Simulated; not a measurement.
Pressure series in ZnCu2GeS4

Take ZnCu2GeS4 (space group I-4, No. 82; a = 5.360 Å, c = 10.650 Å) as the base.

Cell and atoms are relaxed at each pressure.

Calculations: PBE/PAW, no spin-orbit coupling.

```json
[
 {"case": "base", "lattice parameter a": "5.360 Å", "width of the top valence band": "0.86 eV"},
 {"case": "pressure 0.9 GPa", "lattice parameter a": "5.339 Å", "width of the top valence band": "0.88 eV"},
 {"case": "pressure 2.1 GPa", "lattice parameter a": "5.312 Å", "width of the top valence band": "0.91 eV"},
 {"case": "pressure 4.5 GPa", "lattice parameter a": "(withheld)", "width of the top valence band": "(withheld)"},
 {"case": "pressure 9 GPa", "lattice parameter a": "5.187 Å", "width of the top valence band": "1.06 eV"},
 {"case": "pressure 15 GPa", "lattice parameter a": "(withheld)", "width of the top valence band": "(withheld)"}
]
```

Q: Fill in the withheld entries from the trend.

A: 
- pressure 4.5 GPa, lattice parameter a: 5.264 Å
- pressure 4.5 GPa, width of the top valence band: 0.97 eV
- pressure 15 GPa, lattice parameter a: 5.106 Å
- pressure 15 GPa, width of the top valence band: 1.18 eV

The levels and masses belong to the bands next to the band gap. Load acts through the strain it causes; cell and atoms are relaxed under it. Whether these cells are dynamically stable was not tested. No other phases were tried under pressure. The final runs are not spin-polarised.
